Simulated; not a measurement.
**H on monolayer 1H WS2, one in a 3x3 cell, started at the site 'bridge S-S (span 3.2 Å)'**

Host crystal: monolayer 1H WS2, with a band gap (PBE, scalar-relativistic without spin-orbit coupling).

Method: PBE (plane waves to 420 eV, PAW).

Set-up: 28 atoms; mesh 2x2x1; 0.01 eV smearing; dipole correction on; 1 atoms held, the rest relaxed; no symmetry held; spin-polarised, ending with about 1.0 μB a cell; orders that need a larger cell were not tried, no spin-orbit, no U, no dispersion correction. At the end it is bonded to 2 S. In PBE it is, or lies within 0.03 eV of, the lowest of the starts that converged.

```yaml
adsorption energy against ½ H2(g): 2.14 eV
change_of_the_step_from_the_bottom_to_the_top_vacuum_level_against_the_clean_slab: -0.10 eV
energy_released_by_relaxation: 0.22 eV
height of the binding atom over the mean of the host atoms within 0.3 Å of the top one: 0.918 Å
magnetic_moment_of_the_cell: 1.00 μB
nearest_host_atoms_of_the_binding_atom: S at 1.79 Å, S at 1.79 Å, S at 2.55 Å
largest_move_of_a_host_atom: 0.10 Å
cost: about 12 core-minutes (a rough figure)
```

A negative adsorption energy means that the adsorbate is more stable on the surface than in its reference.
